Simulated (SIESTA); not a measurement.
A self-consistent single point of ZnGa₂Te₄ (I-4, 7 atoms in the cell) with SIESTA.

Computed with LDA PW92, numerical atomic orbitals TZP, PseudoDojo LDA standard norm-conserving potentials (rewritten from UPF to PSML) (SIESTA 5.4.2).

The change in words: lattice scaled by 0.98. Reference geometry:
```
CELL_PARAMETERS angstrom
     -2.98221     2.98221     5.91281
      2.98221    -2.98221     5.91281
      2.98221     2.98221    -5.91281
ATOMIC_POSITIONS crystal
  Zn 0.00000 0.00000 0.00000
  Ga 0.50000 0.50000 0.00000
  Ga 0.25000 0.75000 0.50000
  Te 0.39751 0.89436 0.02697
  Te 0.10564 0.13261 0.50315
  Te 0.86739 0.37054 0.97303
  Te 0.62946 0.60249 0.49685
```

Reference input (self-consistent single point, DFT, LDA PW92, numerical atomic orbitals TZP, PseudoDojo LDA standard norm-conserving potentials (rewritten from UPF to PSML)): XC.functional = LDA; XC.authors = PW92; potentials = PseudoDojo LDA standard; PAO.BasisSize = TZP; PAO.EnergyShift = 0.005 Ry; MeshCutoff = 350 Ry; kgrid.MonkhorstPack = 3 3 3; OccupationFunction = FD; ElectronicTemperature = 10 K; MaxSCFIterations = 150; SCF.Mixer.Method = Pulay; SCF.Mixer.Weight = 0.1. This run's input differs from it in these lines:

```diff
@@ -13,5 +13,5 @@
 %block LatticeVectors
-    -5.635558256    5.635558256   11.173589637
-     5.635558256   -5.635558256   11.173589637
-     5.635558256    5.635558256  -11.173589637
+    -5.522847431    5.522847431   10.950118185
+     5.522847431   -5.522847431   10.950118185
+     5.522847431    5.522847431  -10.950118185
 %endblock LatticeVectors
```

Output (repeated stretches shortened):

```
        iscf     Eharris(eV)        E_KS(eV)     FreeEng(eV)     dDmax    Ef(eV) dHmax(eV)
   scf:    1   -21057.458557   -21167.275823   -21167.275823  1.782311 -2.734533 57.157098
   scf:    2   -21240.563722   -21215.366488   -21215.366488  0.319452 -3.276659 16.557615
   scf:    3   -21219.470679   -21217.621691   -21217.621691  0.188856 -3.497578  9.603144
   scf:    4   -21218.647145   -21218.634619   -21218.634619  0.352102 -4.028672  2.304456
   scf:    5   -21218.766635   -21218.730720   -21218.730720  0.062878 -3.990906  0.912407
   [... 5 lines left out ...]
   scf:   11   -21218.749679   -21218.749673   -21218.749673  0.000962 -3.771103  0.005036
   scf:   12   -21218.749673   -21218.749673   -21218.749673  0.000051 -3.771409  0.003334
   scf:   13   -21218.749673   -21218.749673   -21218.749673  0.000114 -3.772367  0.000104
   scf:   14   -21218.749673   -21218.749673   -21218.749673  0.000004 -3.772348  0.000094
SCF Convergence by DM+H criterion
max |DM_out - DM_in|         :     0.0000036161
max |H_out - H_in|      (eV) :     0.0000944705
SCF cycle converged after 14 iterations

Using DM_out to compute the final energy and forces

siesta: E_KS(eV) =           -21218.7497

siesta: E_KS - E_eggbox =    -21218.7497

siesta: Atomic forces (eV/Ang):
     1    0.000883    0.000689    0.000123
     2    0.000261   -0.000061    0.000081
     3    0.000089   -0.000186   -0.000088
     4    0.534418    0.285795    0.290925
     5    0.285449   -0.534024   -0.290279
     6   -0.534348   -0.285649    0.290648
     7   -0.285495    0.534042   -0.290231
   Tot    0.001256    0.000606    0.001179
   Max    0.534418
   Res    0.293208    sqrt( Sum f_i^2 / 3N )
   Max    0.534418    constrained

   [... lines left out ...]
siesta: FreeEng =    -21218.749673
   [... lines left out ...]
siesta:    -0.016398    0.000010   -0.000002
siesta:     0.000010   -0.016398    0.000002
siesta:    -0.000002    0.000002   -0.017484

siesta: Cell volume =        197.974060 Ang**3

siesta: Pressure (static):
siesta:                Solid            Molecule  Units
siesta:           0.00018254          0.00017589  Ry/Bohr**3
siesta:           0.01675969          0.01614971  eV/Ang**3
siesta:          26.85198216         25.87468278  kBar
```

The run converged in 14 iterations. Against the reference run the free energy goes up by 9.3 meV/atom, the pressure goes from -0.77 to 2.69 GPa, the largest force goes from 0.350 to 0.672 eV/Å and the gap on the mesh goes from 1.029 to 1.237 eV.

The starting cell comes from a database of computed structures (which also holds hypothetical and non-ambient phases and stackings), without a prior relaxation at this level. Its lattice was rescaled by a random factor within 2.5 % of one. For this run, on top of that: lattice scaled by 0.98. Spin-orbit coupling is off. Values carry the incompleteness of an atom-centred basis.

Cost on one core of a shared machine: roughly 2 min.
